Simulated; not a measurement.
Time series of an NVE run of WS2 (2H layers), cell W32S64, started from the crystal [in the run: it stayed crystalline; density 7.62 g/cm³, volume +2 % from the start crystal's]. Computed with PBE + D3(BJ) (plane waves, PAW). Free energies are counted from the first row's. On the run's last frame a denser k-mesh moved the forces by 0.022 eV/Å rms, the static pressure by -0.42 GPa and the free energy by -19 meV/atom, which is about how far such values are converged.

```tsv
t (fs)	F − F0 (eV)	E_kin (eV)	P (GPa)	gap at the supercell's Γ (eV)
0.0	0.000	6.210	1.63	1.04
56.0	0.164	6.045	-0.43	1.01
112.0	-0.053	6.262	-1.66	1.02
168.0	-0.347	6.554	1.05	1.04
224.0	-0.592	6.798	0.44	1.01
280.0	0.378	5.833	-1.63	0.96
336.0	0.041	6.168	0.40	1.05
392.0	-0.241	6.448	0.84	1.04
448.0	-0.339	6.547	-1.62	1.03
504.0	-0.362	6.569	-0.41	1.03
560.0	-0.574	6.781	1.43	1.03
616.0	0.294	5.915	-0.96	0.97
672.0	0.211	5.998	-1.09	1.00
728.0	-0.432	6.639	1.45	1.05
784.0	-0.030	6.237	-0.10	1.01
840.0	0.053	6.156	-1.67	0.98
896.0	-0.412	6.619	0.70	1.01
952.0	-0.458	6.665	0.70	1.00
1008.0	0.210	5.999	-1.49	0.96
1064.0	-0.484	6.692	-0.14	0.97
1120.0	-0.145	6.352	0.98	1.03
1176.0	-0.249	6.458	-1.23	1.02
1232.0	-0.250	6.458	-0.56	0.98
1288.0	0.092	6.117	1.28	1.04
1344.0	0.007	6.202	-0.74	1.00
1400.0	-0.156	6.364	-0.87	1.08
1456.0	-0.483	6.690	0.94	0.99
1512.0	-0.483	6.690	-0.39	1.04
1568.0	-0.513	6.721	-1.32	1.01
1624.0	-0.396	6.603	0.55	1.01
1680.0	-0.686	6.892	0.19	1.05
1736.0	0.048	6.162	-1.30	0.99
1792.0	0.367	5.843	0.33	1.02
1848.0	-0.342	6.549	1.00	0.98
```

Q: Estimate the mean temperature and pressure of the run and judge its energy conservation.

A: With 3N − 3 = 285 degrees of freedom, T = 2⟨E_kin⟩/((3N − 3)k_B) = 508 ± 1 K over all steps (the few rows printed here happen to average somewhat higher); mean pressure -0.12 ± 0.03 GPa; F + E_kin drifts by 0.00 meV/atom per ps, negligible against the kinetic energy of 65 meV/atom. The gap at the supercell's Γ point averages 1.01 eV.
